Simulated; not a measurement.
Here is the system:

```
CELL_PARAMETERS angstrom
      4.27613     0.00000     0.00000
     -2.13807     3.70324     0.00000
      0.00000     0.00000     6.97891
ATOMIC_POSITIONS crystal
  Cd 0.33333 0.66667 0.00013
  Cd 0.66667 0.33333 0.50013
  Se 0.33333 0.66667 0.37587
  Se 0.66667 0.33333 0.87587
```

No spin polarisation.

Method: PBEsol (plane waves to 420 eV, PAW, spin-orbit coupling left out). Γ-centred 9×9×5 mesh, Fermi–Dirac width 0.05 eV.

### Question
Predict the width of the top valence band.

### Answer
1.81 eV.

### Question
Predict the valence-band top at Γ (three highest levels, from the VBM).

### Answer
0.00, 0.00, -0.05 eV.

### Question
Estimate the band gap.

### Answer
0.58 eV.

### Question
What is the computed electron mass?

### Answer
0.057 mₑ (at Γ).

The cells carry an imposed strain or load. Effective masses come from finite differences of ±0.01 Å⁻¹. Whether these cells are dynamically stable was not tested. The cell was made from CdSe in the wurtzite structure (space group P6_3mc, No. 186) by this change: isotropic strain −0.60 %.

The program is a code for electronic structure.
